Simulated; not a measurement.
Gap of zinc blende MgSe, (110) cell, strained to BeTe (MgSe held in this type, which need not be the stable form; held in plane at the lattice of BeTe), on one geometry relaxed at PBE.

Levels used, each named beside its values: r2SCAN (plane waves to 500 eV, PAW); HSE06 (plane waves to 420 eV, PAW). Geometries and values that name no level are of the first. Spin–orbit coupling is left out. Its k-point mesh 8×6×7, Fermi–Dirac width 0.01 eV. HSE06 ran on meshes of its own (5×4×5); its edges and gaps are taken over the mesh and over extra points off it, mostly where PBE has its edges.

```
level     gap (eV)
------  ----------
r2SCAN  (withheld)
HSE06         3.27
```

### Question
Fill in the missing entries.

### Answer

- r2SCAN, gap (eV): 2.99
